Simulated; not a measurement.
We look at the surface energy of the Pt(100) slab, the mean of its two faces. Reaction: 7 Pt (fcc) → cell A.

Cell A: a slab of Pt (fcc, Fm-3m) cut along (100), 7 atoms, square cell of 2.81 Å (7.9 Å²), symmetry P4/mmm, 11.8 Å thick under 16 Å of vacuum, in-plane vectors held at the crystal's; planes from bottom to top: Pt × 7; all atoms within 0.5 Å of the crystal's sites, so no reconstruction; spin state with PBE: run without spin, k-point mesh 16×16×1.
```xyz
7
Lattice="2.8086 0.0000 0.0000 0.0000 2.8086 0.0000 0.0000 0.0000 27.9160" Properties=species:S:1:pos:R:3 pbc="T T T"
Pt     0.0000     0.0000     8.0602
Pt     1.4043     1.4043     9.9926
Pt     0.0000     0.0000    11.9696
Pt     1.4043     1.4043    13.9580
Pt     0.0000     0.0000    15.9464
Pt     1.4043     1.4043    17.9234
Pt     0.0000     0.0000    19.8558
```

Reference: Pt (fcc, Fm-3m), 1 atom in the cell, a perfect crystal on lattice vectors that match the other cells', k-point mesh 16×16×23 on the run's own vectors.

All numbers come from an electronic-structure code, plane waves with PAW, the program's default PAW set, cutoff 500 eV. The structures are at rest with PBE, within the held lattices; other levels are single points on them. Neutral cells; Fermi-Dirac smearing of at most 0.10 eV in the solids, energies taken to zero width. The lattices are those relaxed with PBE, so at other levels the solids can be strained. A dispersion term (D3(BJ), or D4 for r2SCAN) was computed beside these levels and is taken off wherever the name lacks it. No zero-point or thermal terms. The structures are the rest points that the relaxations reached, not proven lowest. Spin-orbit coupling is left out. No correction for cell size.

Task: What is the computed value (r2SCAN)?

Result: 2.11 J/m², for 7 Pt (fcc) → cell A.
